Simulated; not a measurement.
Question: Name crystals whose Seebeck coefficient, p-type 1e19 cm⁻³ lies between 440 and 700 μV/K and whose hole conductivity mass lies between 1.76 and 2.7 mₑ, by r2SCAN, rigid bands run with an electronic-structure code.

Answer: Many crystals can fit; among those computed here:
- SrTiO3 (Pm-3m): 516 μV/K, 1.79 mₑ
- CaF$_{2}$ (Fm-3m): 553 μV/K, 2.1 mₑ
- La₂O₃ (P-3m1): 556 μV/K, 2.2 mₑ
- KTaO3 (Pm-3m): 554 μV/K, 1.99 mₑ
- HfO₂ (P2_1/c): 469 μV/K, 2.5 mₑ

Masses are for dilute carriers at 300 K, harmonic means over directions unless an axis is named. Seebeck coefficients are for the stated density at 300 K, with one relaxation time for all states and whether or not that doping can be reached. Spin-orbit coupling is left out.
